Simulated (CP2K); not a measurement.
A self-consistent single point of HfPd (Pm-3m, 2 atoms in the cell) with CP2K.

Level of theory: LDA (Pade form), GPW, DZVP-MOLOPT-SR-GTH basis, GTH-PADE potentials (GTH_POTENTIALS) run with CP2K.

```yaml
crystal:
  lattice:
    - [3.30558, 0.00000, 0.00000]
    - [0.00000, 3.30558, 0.00000]
    - [0.00000, 0.00000, 3.30558]
  atoms:
    - { symbol: Hf, position: [0.00000, 0.00000, 0.00000] }
    - { symbol: Pd, position: [0.50000, 0.50000, 0.50000] }
```

Reference input (self-consistent single point, DFT PBEsol, GPW, DZVP-MOLOPT-SR-GTH basis, GTH-PBE potentials (GTH_POTENTIALS)): CUTOFF = 500 Ry; REL_CUTOFF = 50 Ry; SMEAR/METHOD = GAUSSIAN; SIGMA = 0.2 eV; KPOINTS/SCHEME = MONKHORST-PACK 10 10 10; GAMMA_CENTERED = T; XC_FUNCTIONAL = PBE:PBESOL; Hf/BASIS_SET = DZVP-MOLOPT-SR-GTH-q12; Hf/POTENTIAL = GTH-PBE-q12; Pd/BASIS_SET = DZVP-MOLOPT-SR-GTH-q18; Pd/POTENTIAL = GTH-PBE-q18; METHOD = GPW. This run's input differs from it in these lines:

```diff
@@ -43,6 +43,3 @@
     &XC
-      &XC_FUNCTIONAL
-        &PBE
-          PARAMETRIZATION PBESOL
-        &END PBE
+      &XC_FUNCTIONAL PADE
       &END XC_FUNCTIONAL
@@ -78,3 +75,3 @@
       BASIS_SET DZVP-MOLOPT-SR-GTH-q12
-      POTENTIAL GTH-PBE-q12
+      POTENTIAL GTH-PADE-q12
     &END KIND
@@ -82,3 +79,3 @@
       BASIS_SET DZVP-MOLOPT-SR-GTH-q18
-      POTENTIAL GTH-PBE-q18
+      POTENTIAL GTH-PADE-q18
     &END KIND
```

Output (repeated stretches shortened):

```
 SCF WAVEFUNCTION OPTIMIZATION

  Step     Update method      Time    Convergence         Total energy    Change
     1 NoMix/Diag. 0.30E+00      -     1.39530636      -177.0328134688 -1.77E+02
     2 Broy./Diag. 0.30E+00      -     0.70986355      -180.9892236292 -3.96E+00
     3 Broy./Diag. 0.30E+00      -     0.14498489      -173.6914655816  7.30E+00
     4 Broy./Diag. 0.30E+00      -     0.18372760      -176.1645077023 -2.47E+00
     5 Broy./Diag. 0.30E+00      -     0.12227793      -178.0172494675 -1.85E+00
     6 Broy./Diag. 0.30E+00      -     0.00417411      -176.5957091572  1.42E+00
   [... 5 lines left out ...]
    12 Broy./Diag. 0.30E+00      -     0.00000070      -176.5441360643 -1.57E-05
    13 Broy./Diag. 0.30E+00      -     0.00000014      -176.5441445010 -8.44E-06
    14 Broy./Diag. 0.30E+00      -     0.00000011      -176.5441460745 -1.57E-06
    15 Broy./Diag. 0.30E+00      -     2.0920E-10      -176.5441473105 -1.24E-06
  *** SCF run converged in    15 steps ***

  Overlap energy of the core charge distribution:               0.00000000000228
  Self energy of the core charge distribution:               -295.46234985096788
  Core Hamiltonian energy:                                     68.65355560149753
  Hartree energy:                                              68.70850933609670
  Exchange-correlation energy:                                -18.44266720724672
  Smearing free energy correction:                             -0.00119518993148
  Fermi energy:                                                 0.47522749137111

  Total energy:                                              -176.54414731054987
  Total energy (extrapolated to sigma->0):                   -176.54354971558413

   [... lines left out ...]

 STRESS| Analytical stress tensor [bar]
 STRESS|                        x                   y                   z
 STRESS|      x       -1.52829363531E+05   4.00080936417E-06   4.02458542904E-06
 STRESS|      y        4.00080936417E-06  -1.52829363974E+05   4.04487619652E-06
 STRESS|      z        4.02458542904E-06   4.04487619652E-06  -1.52829419642E+05
 STRESS| 1/3 Trace                                            -1.52829382383E+05
```

The run converged in 15 iterations. Against the reference run the pressure goes from -2.83 to -15.28 GPa.

The starting cell comes from a database of computed structures (which also holds hypothetical and non-ambient phases and stackings), without a prior relaxation at this level. Spin polarisation is off. Values carry the incompleteness of an atom-centred basis. With a pressure of about -15 GPa the cell is away from its equilibrium volume at this level.

Cost on one core of a shared machine: roughly 80 s.
